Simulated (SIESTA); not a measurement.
Worked example: self-consistent single point of a (100) slab of LiI (cut from a parent of space group no. 225; 8 atoms in the cell) in SIESTA.

Method: GGA PBE, numerical atomic orbitals DZP, PseudoDojo PBE standard norm-conserving potentials (rewritten from UPF to PSML) in SIESTA 5.4.2.

```
CELL_PARAMETERS angstrom
      4.27807     0.00000     0.00000
     -4.27807     4.27807     0.00000
      0.00000     0.00000    23.07509
ATOMIC_POSITIONS crystal
  I  0.00000 0.00000 0.30336
  I  0.00000 0.50000 0.43445
  I  0.00000 0.00000 0.56555
  I  0.00000 0.50000 0.69664
  Li 0.00000 0.00000 0.43445
  Li 0.00000 0.50000 0.30336
  Li 0.00000 0.00000 0.69664
  Li 0.00000 0.50000 0.56555
```

Reference input (self-consistent single point, DFT, GGA PBE, numerical atomic orbitals DZP, PseudoDojo PBE standard norm-conserving potentials (rewritten from UPF to PSML)): XC.functional = GGA; XC.authors = PBE; potentials = PseudoDojo PBE standard; PAO.BasisSize = DZP; PAO.EnergyShift = 0.01 Ry; MeshCutoff = 300 Ry; kgrid.MonkhorstPack = 7 7 1; OccupationFunction = FD; ElectronicTemperature = 50 meV; PAO.Polarization.NonPerturbative = true; MaxSCFIterations = 150; SCF.Mixer.Method = Broyden. This run's input differs from it in these lines:

```diff
@@ -33,3 +33,3 @@
 PAO.Polarization.NonPerturbative true
-MeshCutoff                   300 Ry
+MeshCutoff                   150 Ry
 %block kgrid.MonkhorstPack
```

Output, abridged:

```
        iscf     Eharris(eV)        E_KS(eV)     FreeEng(eV)     dDmax    Ef(eV) dHmax(eV)
   scf:    1    -2201.676131    -2196.576581    -2196.576581  0.670874 -3.031190  1.578138
   scf:    2    -2196.834406    -2196.725326    -2196.725326  0.024048 -2.973828  0.479789
   scf:    3    -2196.802162    -2196.767826    -2196.767826  0.017913 -2.979173  0.194428
   scf:    4    -2196.793617    -2196.783292    -2196.783292  0.017372 -3.024358  0.110691
   scf:    5    -2196.784267    -2196.783849    -2196.783849  0.003245 -3.049817  0.059806
   scf:    6    -2196.784006    -2196.783934    -2196.783934  0.005180 -3.070638  0.023906
   scf:    7    -2196.783956    -2196.783950    -2196.783950  0.000275 -3.073497  0.003549
   scf:    8    -2196.783951    -2196.783950    -2196.783950  0.000070 -3.073753  0.001344
   scf:    9    -2196.783951    -2196.783951    -2196.783951  0.000038 -3.073873  0.000964
SCF Convergence by DM+H criterion
max |DM_out - DM_in|         :     0.0000379241
max |H_out - H_in|      (eV) :     0.0009643911
SCF cycle converged after 9 iterations

Using DM_out to compute the final energy and forces

siesta: E_KS(eV) =            -2196.7840

siesta: E_KS - E_eggbox =     -2196.7840

siesta: Atomic forces (eV/Ang):
     1    0.000000   -0.000000   -0.119754
     2    0.000000   -0.000000   -0.015208
     3    0.000000   -0.000000    0.015208
     4    0.000000    0.000000    0.119754
     5   -0.000000   -0.000000   -0.074215
     6   -0.000000    0.000000    0.243645
     7   -0.000000    0.000000   -0.243645
     8   -0.000000    0.000000    0.074215
   Tot    0.000000   -0.000000   -0.000000
   Max    0.243645
   Res    0.081365    sqrt( Sum f_i^2 / 3N )
   Max    0.243645    constrained

   [... lines left out ...]
siesta: FreeEng =     -2196.783951
   [... lines left out ...]

siesta: Cell volume =        422.317058 Ang**3

siesta: Pressure (static):
siesta:                Solid            Molecule  Units
siesta:          -0.00003297         -0.00002563  Ry/Bohr**3
siesta:          -0.00302749         -0.00235358  eV/Ang**3
siesta:          -4.85056746         -3.77084297  kBar

siesta: Electric dipole (a.u.)  =    0.000000    0.000000    0.000000
siesta: Electric dipole (Debye) =    0.000000    0.000000    0.000000
```

The run converged in 9 iterations. Against the reference run the free energy falls by 6.8 meV/atom, the largest force stays at 0.244 eV/Å and the gap on the mesh hardly changes (4.259 to 4.260 eV).

The starting cell has typed, rounded lattice constants, without a prior relaxation at this level. The slab is cut from that crystal, and its faces are unrelaxed. Its lattice was rescaled by up to half a per cent. Spin-orbit coupling is off. Spin polarisation is off, though cut faces can carry moments; a gap of a slab can lie between surface states. Values carry the incompleteness of an atom-centred basis.
